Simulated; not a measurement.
The parent structure is TlBiS2 (space group R-3m, No. 166; a = 4.157 Å, c = 22.334 Å (hexagonal axes)). Axes: x lies along a and z along c of the hexagonal cell.

Method: DFT with PBE, PAW potentials and a 420 eV plane-wave cutoff, without spin-orbit coupling.

Base values:

The smallest direct gap is 0.50 eV. The band gap comes out as 0.50 eV and the gap character is direct at Γ.

Now apply this change: compressive biaxial strain of 2.40 % in the plane normal to [001], as in epitaxy on a mismatched substrate; the out-of-plane cell vector and the atoms relax.

Question: What happens to the smallest direct gap?

Answer: The smallest direct gap goes up by 0.12 eV (0.50 eV → 0.62 eV).

Question: Predict the new band gap.

Answer: The band gap decreases by 0.134 eV to 0.36 eV.

Question: How does this affect the energy relative to the base?

Answer: The energy rises by 7.6 meV/atom.

Question: What does the calculation give for the gap character after the change?

Answer: The gap character becomes indirect, Γ → F (base: direct at Γ).

With Bi and Tl present, leaving out spin-orbit coupling can change the band edges. No phonon test of stability was made.
